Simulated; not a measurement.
SrO under load (space group I4/mmm), r2SCAN, rigid bands. Condition of this run: biaxial stress in (001) of 1.8 GPa (compression positive) (the target of the relaxation). Band gap 3.75 eV, N_c = 2.37e19 cm⁻³ and N_v = 2.25e20 cm⁻³ at 300 K, conductivity masses along y (a = (0.00, 2.54, 2.57) Å; b = (2.54, 0.00, 2.57) Å; c = (2.54, 2.54, 0.00) Å) of 0.573 mₑ (electrons) and 0.984 mₑ (holes). Take k_BT = 0.02585 eV.

Problem. What thermal injection velocity √(2k_BT/πm) limits a ballistic channel along the direction named?

Solution. 7.11e6 cm/s for electrons and 5.42e6 cm/s for holes, a ratio of √(m_h/m_e) = 1.31, for dilute carriers.

Problem. Find the intrinsic carrier density and the intrinsic Fermi level.

Solution. n_i = √(N_c N_v) exp(−E_g/2k_BT) = 7.30e19 × exp(−72.53) = 2.3e-12 cm⁻³. The level lies (k_BT/2) ln(N_v/N_c) = 29 meV from mid-gap (positive towards the conduction band). Each 0.1 eV added to the gap lowers n_i by a factor of 6.9.

Problem. A film of it is 3 nm thick, with its normal along the direction named. Estimate the confinement energies in an infinite well.

Solution. ħ²π²/(2m t²) = 0.376 eV·nm²/(m/mₑ × t²) gives 72.9 meV for electrons and 42.5 meV for holes, so the gap would widen to about 3.87 eV. Finite barriers and nonparabolic bands lower this, and with several valleys or bands the heaviest mass along the normal sets the lowest level, not this average.

Rigid bands with the computed gap; masses take one relaxation time for all states. Spin-orbit coupling is left out; where it splits the top of the valence band, N_v and the p-type Seebeck coefficient come out somewhat high without it. Geometry: cell and atoms relaxed with PBEsol.
